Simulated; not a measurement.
Base system: MgNi3C in the anti-perovskite structure (space group Pm-3m, No. 221; a = 3.7722 Å; non-magnetic). Axes: x, y, z lie along the cube axes.

Method: PBEsol, spin-orbit coupling left out.

Strains are applied to the cell and any free atomic positions relax; under biaxial strain the out-of-plane vector relaxes too.

One change was made to it. Results:

| quantity | base | after |
|---|---|---|
| pressure (mean of the normal stresses, compression positive) | 0.0 GPa | -0.9 GPa |
| energy relative to the base (free energy F) | 0 meV/atom | +0.7 meV/atom |
| band gap | zero | zero |
| shortest interatomic distance | 188.6 pm | 188.9 pm |

Which of these changes matches the shifts?
A. biaxial strain +0.71 %, plane normal [111], relaxed out of plane
B. uniaxial strain ε_zz = +3.83 %
C. isotropic strain −0.85 %
D. biaxial strain −1.05 %, plane normal [001], relaxed out of plane

A, biaxial strain +0.71 %, plane normal [111], relaxed out of plane. For comparison, the energy relative to the base in the other runs: isotropic strain −0.85 % gives +4.3 meV/atom; uniaxial strain ε_zz = +3.83 % gives +16 meV/atom; biaxial strain −1.05 %, plane normal [001], relaxed out of plane gives +3.0 meV/atom.

Without a gap, meshes like the base's 12×12×12 leave anisotropic stresses uncertain by several tenths of a GPa, and small strain energies with them. No phonon test of stability was made. Starting moments died away, wholly or in part, for the base; another magnetic solution may exist. The final runs are not spin-polarised.
